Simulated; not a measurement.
Consider a 16-atom cell of (Al,Ge)(As,Ge) started in the zinc blende structure, site fractions Al 0.750, Ge 0.250, As 0.750, Ge 0.250, short-range order -0.11 among the nearest mixed sites (0 is random, a negative value favours unlike neighbours), space group Amm2 at the end, an ordered arrangement that its symmetry holds. Its start:

```xyz
16
Lattice="0.0000 5.7757 5.7757 5.7749 0.0021 5.7736 5.7749 5.7736 0.0021" Properties=species:S:1:pos:R:3 pbc="T T T"
Ge     0.0144     0.0000     0.0000
Al     2.8906     2.8596    -0.0262
Al     2.8906    -0.0262     2.8596
Ge     5.7893     2.8879     2.8879
Al    -0.0370     2.8879     2.8879
Al     2.8906     5.8019     2.9161
Al     2.8906     2.9161     5.8019
Al     5.7380     5.7757     5.7757
As     1.4640     1.4803     1.4803
As     4.2990     4.3307     1.4450
As     4.2990     1.4450     4.3307
As     7.2389     4.3681     4.3681
As     1.4640     4.2954     4.2954
Ge     4.3392     7.2186     4.3328
Ge     4.3392     4.3328     7.2186
As     7.2389     7.1833     7.1833
```

The mixing enthalpy is taken against the end members in the zinc blende type, relaxed in the same cell and mesh.

Level of theory: PBE (plane waves to 420 eV, PAW). Scalar-relativistic, without spin–orbit coupling; PBE gaps are too small against experiment. Its k-point mesh 4×4×4, Fermi–Dirac width 0.01 eV.

| end member | weight | volume per atom (Å³) | PBE gap (eV) |
|---|---|---|---|
| AlAs | 0.750 | 23.52 | 1.51 |
| Ge | 0.250 | 23.89 | 0.00 |

### Question
Predict the alloy's volume, bond lengths, mixing enthalpy and gap.

### Answer
- volume per atom = 24.15 Å³
- Al–As bonds (within 1.22 times the sum of covalent radii) = 2.517 Å on average, from 2.503 to 2.555 (16)
- As–Ge bonds (within 1.22 times the sum of covalent radii) = 2.553 Å on average, from 2.546 to 2.560 (8)
- Al–Ge bonds (within 1.22 times the sum of covalent radii) = 2.437 Å on average, from 2.422 to 2.453 (8)
- mixing enthalpy per site of the first mixed sublattice = 376 meV
- departure of the mean lattice parameter from Vegard's line = +0.8 %
- PBE gap over the mesh and listed points off it = closed or nearly so
